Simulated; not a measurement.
What uniaxial strain ε_zz = −0.20 % does to PtS2

Start from PtS2 in the CdI2 type structure (space group P-3m1, No. 164; a = 3.5595 Å, c = 4.3823 Å; layered; relaxed with 0.1 eV smearing). Axes: x lies along a and z along c of the hexagonal cell.

It is then changed as follows: uniaxial strain ε_zz = −0.20 %, all other strain components held at zero, atoms relaxed at fixed cell.

Calculations: PBEsol-D3(BJ)/PAW, no spin-orbit coupling. Γ-centred 19×19×13 mesh, Fermi–Dirac width 0.1 eV.

```csv
quantity,base,changed,shift
volume per atom,16.03 Å³,16.00 Å³,-0.03 Å³
space group,P-3m1 (No. 164),P-3m1 (No. 164),–
energy relative to the base (free energy F),0 meV/atom,0.0 meV/atom,0.0 meV/atom
"pressure (mean of the normal stresses, compression positive)",0.0 GPa,0.1 GPa,+0.1 GPa
band gap,zero,zero,–
"stress (xx, yy, zz, yz, xz, xy; compression positive)",–,"(0.1, 0.1, 0.2, 0.0, 0.0, 0.0) GPa",–
```

Final structure:

```xyz
3
Lattice="3.5595 0.0000 0.0000 -1.7798 3.0827 0.0000 0.0000 0.0000 4.3735" Properties=species:S:1:pos:R:3 pbc="T T T"
Pt     0.0000     0.0000     0.0000
S      1.7798     1.0276     1.1887
S      0.0000     2.0551     3.1849
```

Stability against distortions was not tested. The final runs are not spin-polarised. PBEsol-D3(BJ) pulls the layers much too close together here: c is far shorter than in real PtS2, which is a semiconductor. The zero gap and the stress response along z belong to this collapsed structure, not to the real material.
